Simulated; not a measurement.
Defect migration in monolayer InSe: Se vacancy, neutral cell. The step: one Se atom jumps into the vacancy from a nearby Se site; the atom moves 3.88 Å along (0.95, 0.00, 0.00) of the unit cell; the moving atom starts with neighbours In at 2.68, In at 2.71, In at 2.72 Å and ends with In at 2.68, In at 2.71, In at 2.72 Å. DFT values are from the program (plane-wave PAW, 420 eV unless said) in a cell of 36 host sites, spin-restricted, static, with no finite-size correction. The charge state is imposed; whether it is stable for some Fermi level was not computed. Forms of the defect that were not tried may lie lower. For the PBE band: the saddle point's order was not checked, and it lies on a symmetry element of the cell, where a band can be held.

```tsv
Level	Forward barrier (eV)	Cost of the band or of the saddle's single point
CHGNet universal potential (has no charge state), its own band	0.26	-
PBE, the Γ point alone, band relaxed	1.06	about 26 core-minutes (a rough figure)
PBE, a 2×2×1 k-point mesh through Γ, same geometries	1.39	around 2.2 core-minutes (rough)
r2SCAN at 500 eV, the Γ point alone, same geometries	1.30	roughly 110 core-seconds
```

The program is a quantum-chemistry and plane-wave code.
